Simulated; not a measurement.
GaAs (F-43m) under hydrostatic pressure: band gap by PBEsol with spin-orbit coupling, rigid bands (plane waves, PAW). The unloaded cell, whose axes the loads refer to:

```yaml
crystal:
  lattice:
    - [0.00000, 2.82956, 2.82956]
    - [2.82956, 0.00000, 2.82956]
    - [2.82956, 2.82956, 0.00000]
  atoms:
    - { symbol: Ga, position: [0.00000, 0.00000, 0.00000] }
    - { symbol: As, position: [0.25000, 0.25000, 0.25000] }
```

```csv
hydrostatic pressure (GPa),volume per atom (Å³),band gap (eV)
0,22.65,?
2,22.05,0.52
5,21.28,0.78
10,20.27,1.00
```

Task: Fit a straight line to band gap against the load over the rows given, and predict the row at 0 GPa.

Result: The means are x̄ = 5.667 GPa and ȳ = 0.7667; Σ(x − x̄)(y − ȳ) = 1.907 and Σ(x − x̄)² = 32.67, so the slope is 58.4 meV per GPa, and the rows given lie within 52 meV of the line. At 0 GPa the line gives 0.44 eV; the calculation gives 0.32 eV, 36 % from it, so the trend bends or changes character over this range.

Task: With all rows, what average slope dE_g/d ln V follows, and is it the deformation potential of one band edge?

Result: A line through E_g against ln V has the slope -6.1 eV, so the gap opens under compression. It is no deformation potential of a single edge: between 5 and 10 GPa the conduction-band minimum passes from the light Γ valley to the heavy valleys near X (the density-of-states mass of electrons at 300 K rises from 0.05 to 1.42 electron masses), and the gap turns from direct to indirect. The slope mixes the two.

 Stresses and pressures are the targets of the relaxation. Gaps are resolved to about 0.01 eV. The structure type is held at every load. Geometry: cell and atoms relaxed with PBEsol.
